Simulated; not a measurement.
Symmetric slabs, relaxed from ideal cuts in 1x1 cells, of oxides: ionisation potential (eV) by functional, in the program (plane waves, PAW). All structures are PBE's; the other columns are single points with references at the same level. No spin-orbit coupling, Hubbard U or dispersion. HSE06 ran on coarser k-meshes, which may carry part of its shift. A star marks a polymorph or high-symmetry phase that is not the 0 K ground state. The rows are all faces of two GeO2 polymorphs, so the line needn't hold for other oxides. They leave out slabs that broke up, higher cuts of a face and adsorbates that left their site.

```tsv
system	PBE (eV)	HSE06 (eV)
rutile GeO2 (101) (cut with 2 O on top), ideal cut with outer spacing 0.75 Å	7.17	8.52
rutile GeO2 (100) (cut with O on top), ideal cut with outer spacing 0.87 Å	8.10	?
quartz-type GeO2* (10-10) (cut with O on top), ideal cut with outer spacing 0.44 Å	8.23	9.57
rutile GeO2 (110) (cut with O on top), ideal cut with outer spacing 1.22 Å	7.77	9.25
quartz-type GeO2* (10-11) (cut with O on top), ideal cut with outer spacing 0.45 Å	9.00	10.36
rutile GeO2 (001) (cut with Ge + 2 O on top), ideal cut with outer spacing 1.45 Å	6.79	8.08
```

Question: Fit a straight line y = a·x + b by least squares to the 5 complete rows (x: PBE (eV); y: HSE06 (eV)).

Answer: the means are x̄ = 7.7920 and ȳ = 9.1560; Σ(x − x̄)² = 3.0425 and Σ(x − x̄)(y − ȳ) = 3.1074, so a = 1.021 and b = ȳ − a·x̄ = 1.198. The largest residual is 0.116.

Question: What does the line predict for the withheld row, rutile GeO2 (100) (cut with O on top), ideal cut with outer spacing 0.87 Å, and what did the calculation give?

Answer: the line gives 9.47; the calculation gave 9.57, a miss of 0.10, of the size of the fitted rows' scatter and rounding.

The program is an electronic-structure code.
